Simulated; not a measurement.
## Tetragonal perovskite PbTiO₃

Method: PBEsol (PAW).

Run with plane-wave cutoff 520 eV, 6×6×6 k mesh, no spin polarisation, scalar-relativistic PAW data made under PBE.

Cell (relaxed at this level):

```xyz
5
Lattice="3.8594 0.0000 0.0000 0.0000 3.8594 0.0000 0.0000 0.0000 4.2657" Properties=species:S:1:pos:R:3 pbc="T T T"
Ti     1.9297     1.9297     2.2602
Pb     0.0000     0.0000    -0.0444
O      1.9297     1.9297     0.4992
O      0.0000     1.9297     2.6394
O      1.9297     0.0000     2.6394
```

```yaml
elastic constant C11: 239 GPa
elastic constant C12: 103 GPa
elastic constant C13: 72.0 GPa
elastic constant C33: 42.4 GPa
elastic constant C44: 54.5 GPa
elastic constant C66: 99.4 GPa
Voigt–Reuss–Hill bulk modulus: 71.4 GPa
polycrystal shear modulus (Hill average): 41.2 GPa
young_modulus: 104 GPa
poisson_ratio: 0.258
```

Measured, for comparison: elastic constant C11 237 GPa, elastic constant C12 90 GPa, elastic constant C13 70 GPa, elastic constant C33 60 GPa, elastic constant C44 69 GPa, elastic constant C66 104 GPa (room temperature, not corrected to a static lattice; as tabulated in arXiv:0803.1729). Computed (rounded) less measured: elastic constant C11 +0.8 %, elastic constant C12 +14 %, elastic constant C13 +3 %, elastic constant C33 -29 %, elastic constant C44 -21 %, elastic constant C66 -4 %. A static lattice is as a rule a little smaller and stiffer than an uncorrected measurement, which narrows the difference in the elastic constant C13 and would widen misses of the other sign.

Elastic constants are with the ions relaxed.

Spin–orbit coupling is not included; it can shift volumes and moduli of such heavy elements.

Computed values are for the static lattice.
